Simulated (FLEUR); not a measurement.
A self-consistent single point of CaClF (P4/nmm, 6 atoms in the cell) with FLEUR.

Computed with LDA (Vosko-Wilk-Nusair), all-electron FLAPW (FLEUR), scalar-relativistic valence.

The change in words: lattice scaled by 0.98. Reference geometry:
```xyz
6
Lattice="3.8707 0.0000 0.0000 0.0000 3.8707 0.0000 0.0000 0.0000 6.8324" Properties=species:S:1:pos:R:3 pbc="T T T"
Ca     0.0000     1.9353     5.4989
Ca     1.9353     0.0000     1.3335
Cl     1.9353     0.0000     4.4076
Cl     0.0000     1.9353     2.4248
F      1.9353     1.9353     0.0000
F      0.0000     0.0000     0.0000
```

Reference input (self-consistent single point, DFT, LDA (Vosko-Wilk-Nusair), all-electron FLAPW (FLEUR), scalar-relativistic valence): Kmax = 4 1/bohr; GmaxXC = 14 1/bohr; xcFunctional = vwn; jspins = 1; l_soc = F; mode = hist; fermiSmearingEnergy = 0.00183747 Htr; mesh (inpgen div1-3) = 7 7 4; inpgen gamma flag = true; Gmax = 14 1/bohr; numbands = 0; maxIterBroyd = 99. This run's input differs from it in these lines:

```diff
@@ -5,4 +5,4 @@
 0.0000000000 1.0000000000 0.0000000000
-0.0000000000 0.0000000000 1.7651679109
-7.3144778729
+0.0000000000 0.0000000000 1.7651678960
+7.1681885044
 1.0 1.0 1.0
@@ -48,5 +48,5 @@
          <bravaisMatrix>
-            <row-1>    7.3144778729000004     0.0000000000000000     0.0000000000000000</row-1>
-            <row-2>    0.0000000000000000     7.3144778729000004     0.0000000000000000</row-2>
-            <row-3>    0.0000000000000000     0.0000000000000000    12.9112816262311689</row-3>
+            <row-1>    7.1681885043999998     0.0000000000000000     0.0000000000000000</row-1>
+            <row-2>    0.0000000000000000     7.1681885043999998     0.0000000000000000</row-2>
+            <row-3>    0.0000000000000000     0.0000000000000000    12.6530562204431334</row-3>
          </bravaisMatrix>
```

Output (repeated stretches shortened):

```
 Iteration:     1   Distance:       9.73600517 me/bohr^3
 Iteration:     2   Distance:       8.42699359 me/bohr^3
 Iteration:     3   Distance:       4.27015855 me/bohr^3
 Iteration:     4   Distance:       3.95144880 me/bohr^3
 Iteration:     5   Distance:       1.19752388 me/bohr^3
   [... 9 lines left out ...]
 Iteration:    15   Distance:       0.00009607 me/bohr^3
 Iteration:    16   Distance:       0.00001446 me/bohr^3
 Iteration:    17   Distance:       0.00001245 me/bohr^3
 Iteration:    18   Distance:       0.00000168 me/bohr^3
 Reset of history
 Run finished successfully
 Stop message:
   Structural relaxation: new displacements generated

[file out, last iteration]
             iter=     19
[...]
          total density-effective poten   -3.8922056807E+03
          total charge density-energy d   -1.4266299915E+02
 Updated energy parameters for spin:           1
[...]
 fermi energy and band-weighting factors:

[...]
FERMIE:
          first approx. to ef    (T=0)  :   0.124687 htr   (energy of the highest occ. eigenvalue)
          number of occ. states  (T=0)  :        720
          first approx. to seigv (T=0)  : -14.553268 htr
          sum of weights of occ. states :  24.000000
          sum of semicore charge        :   0.000000 e
FERHIS:  Fermi-Energy by histogram:
          bandgap                     :   0.198397 htr
   [... lines left out ...]
          charge neutrality (T=0)     :   0.000000    (zero if the highest occ. eigenvalue is "entirely" occupied)
 Direct bandgap for spin            1 :   0.19839715742194758       Htr
 ---->    free energy=                     -2477.2223237892 htr
   [... lines left out ...]
 TOTAL FORCE FOR ATOM TYPE=  1  X= -1.792   Y=  1.792   Z= -2.469
                       FX_TOT= 0.000000 FY_TOT= 0.000000 FZ_TOT=-0.000484
 TOTAL FORCE FOR ATOM TYPE=  2  X=  1.792   Y= -1.792   Z= -4.491
                       FX_TOT= 0.000000 FY_TOT= 0.000000 FZ_TOT=-0.000402
 TOTAL FORCE FOR ATOM TYPE=  3  X=  1.792   Y=  1.792   Z=  0.000
                       FX_TOT= 0.000000 FY_TOT= 0.000000 FZ_TOT= 0.000000
```

The run converged in 18 iterations. FLEUR gives forces in its relaxation mode, with a further iteration, so its stop message speaks of a relaxation. Against the reference run the free energy drops by 17.6 meV/atom, the largest force goes from 0.257 to 0.025 eV/Å and the gap on the mesh goes from 5.424 to 5.399 eV.

The starting cell comes from a database of computed structures (which also holds hypothetical and non-ambient phases and stackings), without a prior relaxation at this level. Its lattice was rescaled by a random factor within 2.5 % of one. For this run, on top of that: lattice scaled by 0.98. Values depend on the basis (sphere radii, cutoffs, local orbitals), which need not be converged.

Cost on one core of a shared machine: roughly 3 min.
